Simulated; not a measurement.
The parent structure is MnSi (space group P2_13, No. 198; ferromagnetic).

```
MnSi
1.0
    4.51764     0.00000     0.00000
    0.00000     4.51764     0.00000
    0.00000     0.00000     4.51764
Mn Si
4 4
Direct
  0.13644   0.13644   0.13644
  0.63644   0.36356   0.86356
  0.86356   0.63644   0.36356
  0.36356   0.86356   0.63644
  0.84518   0.84518   0.84518
  0.34518   0.65482   0.15482
  0.15482   0.34518   0.65482
  0.65482   0.15482   0.34518
```

Cartesian axes are those of the cell as printed.

Calculations: plane-wave PAW DFT at the PBE level (unnamed code 420 eV), no spin-orbit coupling.

For the base:

```
Quantity                              Result
-----------------------------  -------------
Shortest interatomic distance        2.279 Å
Largest site moment                  0.98 μB
Magnetic state                 ferromagnetic
Pressure                             0.0 GPa
```

One thing is altered: uniaxial strain ε_yy = −3.79 %, all other strain components held at zero, atoms relaxed at fixed cell.

**Question.** Estimate the effect on the energy relative to the base, shortest interatomic distance, largest site moment, magnetic state and pressure.

**Answer.** The energy increases by 22 meV/atom; the shortest interatomic distance drops by 0.024 Å (2.279 Å → 2.255 Å); the largest site moment shrinks by 0.08 μB (0.98 μB → 0.90 μB); the magnetic state is still ferromagnetic; the pressure (mean of the normal stresses, compression positive) goes from zero to 8.8 GPa.

Other magnetic orders, which the real material may have, were not ruled out. Without a gap, meshes like the base's 10×10×10 leave anisotropic stresses uncertain by several tenths of a GPa, and small strain energies with them. Stability against distortions was not tested.
